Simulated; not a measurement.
A periodic model of amorphous silicon (Si₆₄):

```
Si
1.0
   11.00565     0.00000     0.00000
    0.00000    11.00565     0.00000
    0.00000     0.00000    11.00565
Si
64
Cartesian
  8.18686   7.29660   2.05626
  7.48658   2.13804   3.33280
  9.29459   1.36498   2.12885
  5.59138   8.97202   0.39309
  8.54807  10.75254   8.04057
  6.38420   4.19263   3.22935
  6.25486  10.09280   7.91887
  0.34869   6.41326   9.94979
  3.16949   7.01631   6.96010
  7.97496   9.07732   0.38734
  0.84173   0.90457   9.24104
 10.61069   7.20658   6.09397
  6.74514   5.49823   1.25196
  1.57007   3.83844   7.30074
  3.98175   3.33356   7.60997
  0.88071   3.53271   2.78239
 10.83900   8.73809   4.27925
  0.27351   4.20496   9.25623
 10.28387   3.25407   1.07813
 10.28500   0.05592   3.87526
  2.15873   0.70948   5.57273
  8.37071   4.10384   6.77490
  7.15575   7.48264   4.26967
  9.60038   0.72237   6.07380
  1.56455   5.65638   5.72192
  8.33149   6.51128   6.12722
  5.83201   1.25407  10.94134
  5.53600   1.21324   2.28683
  5.63575   5.71217   4.83526
  5.10325   3.23040   9.85638
  0.95753   9.78700   0.66999
  4.81121  10.01197   2.38038
  4.42136   2.85142   3.50784
  5.92710   0.28759   5.92888
  4.77973  10.45950   9.80633
  2.43199  10.49112   2.36480
  1.97968   9.60945   4.50915
  1.01451   7.42929   0.96143
 10.70484   5.09810   4.04543
  4.91183   5.43319   7.10572
  2.37399  10.13165   9.78827
  3.71932   8.22950   5.03292
 10.00585   3.20729   5.30515
 10.47109   7.01363   2.67726
  4.19186   1.86463   5.71845
  3.01677   4.36517   2.42363
  7.63630   2.02117   5.68516
  5.71614   9.37738   4.47862
  5.08470   6.75951   0.01741
  9.00466   8.79470   9.22092
  9.45281   1.22953   9.55609
  3.38337   6.04646   4.08299
  2.28503   7.93491   8.92792
  3.18782   3.97718   0.08673
 10.97531   7.95584   8.29464
  7.33264   7.87834   7.85573
  8.13138   0.45250   0.33409
  7.13943   4.49468  10.12989
  6.12415   6.22823   8.94690
  0.61385   1.64732   6.99669
  1.21609   2.67223  10.76279
  2.78972   6.31420  10.87762
  9.00153   3.52999   9.02629
  1.33121   1.29274   3.48491
```

Method: PBE, scalar-relativistic without spin-orbit coupling (plane waves to 420 eV, PAW). Neutral PBE cell, which sets pressure, energy and level spacing: sampling: a 2×2×2 Γ-centred mesh; Fermi-Dirac width 0.05 eV; no spin polarisation.

Preparation: random packing, a CHGNet melt and quench, and a DFT relaxation. It is a model cell: composition and starting density were chosen by hand, and all elements were melted together. No dispersion term was used. Its density started from a set value of 2.26 and ended at 2.24 g/cm³. Cooling (nominally 480 K/ps over its main leg) ran many orders faster than in experiment, which tends to leave more defects and strain. A cell of this size samples the disorder only roughly. The volume was free in the relaxation, at fixed shape.

Q: Give the pressure, the energy against reference phases and the spacing of the highest filled and lowest empty levels.

A: 
```yaml
Pressure on a 2×2×2 Γ-centred mesh: 0.03 GPa
Largest force and stress component on that mesh (the relaxation ran on one k-point at (1/4, 1/4, 1/4)): 0.22 eV/Å and 0.5 GPa
Energy relative to silicon (lowest mix at this level among the phases computed, not always the ambient ones): 0.297 eV/atom
Gap on a 2×2×2 Γ-centred mesh (PBE): within the smearing (under twice its width)
```

On the 2×2×2 mesh the levels at the Fermi energy are partly filled. A closed spacing in one fast-quenched cell at PBE doesn't show the material to be a metal.

Cut-offs for bonds: Si-Si 2.72 Å.

A PBE run on the one k-point (1/4, 1/4, 1/4), where filled and empty levels stay 0.37 eV apart, started with 1 μB on atoms that lack a bond or may hold spare charge and lost its moments; other starts weren't tried.
